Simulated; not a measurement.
Start from Mo in the bcc (W type) structure (space group Im-3m, No. 229; a = 3.1296 Å).

Structures relaxed with PBEsol/PAW, scalar-relativistic without spin-orbit coupling.

Base:

Simulated powder pattern, Mo Kα, λ = 0.71073 Å (kinematic, ideal powder, no thermal factors, no anomalous dispersion; the 8 strongest lines at most, above 2 %, up to 2θ = 40°):

```csv
2θ (°),I/Imax (%),hkl
18.48,100,(110)
26.25,18,(200)
32.30,38,(211)
37.47,12,(220)
```

One thing is altered: Pb replaces 33.3 % of the Mo, ordered in a cell of 3 atoms (starting symmetry I4/mmm) and fully relaxed.

Starting cell:

```yaml
crystal:
  lattice:
    - [0.00000, -3.43249, 0.00000]
    - [0.00000, 0.00000, -3.43249]
    - [5.14874, 1.71625, 1.71625]
  atoms:
    - { symbol: Pb, position: [0.00000, 0.00000, 0.00000] }
    - { symbol: Mo, position: [0.33333, 0.33333, 0.66667] }
    - { symbol: Mo, position: [0.66667, 0.66667, 0.33333] }
```

Where do the lines fall after the change?


Simulated powder pattern, Mo Kα, λ = 0.71073 Å (kinematic, ideal powder, no thermal factors, no anomalous dispersion; the 8 strongest lines at most, above 2 %, up to 2θ = 40°):

```csv
2θ (°),d (Å),I/Imax (%),hkl
13.09,3.117,20,(101)
17.59,2.324,52,(110)
17.61,2.321,100,(103)
24.98,1.643,20,(200)
30.73,1.341,41,(213)
30.77,1.340,18,(116)
35.66,1.161,11,(206)
39.99,1.039,18,(310)
```

The indices refer to each structure's own conventional cell; one index is shown for lines that coincide. The space group is now I4/mmm (No. 139).

Each cell is one ordered arrangement of few atoms, which overstates ordering effects compared with a random alloy. Whether these cells are dynamically stable was not tested. All final runs are without spin polarisation.
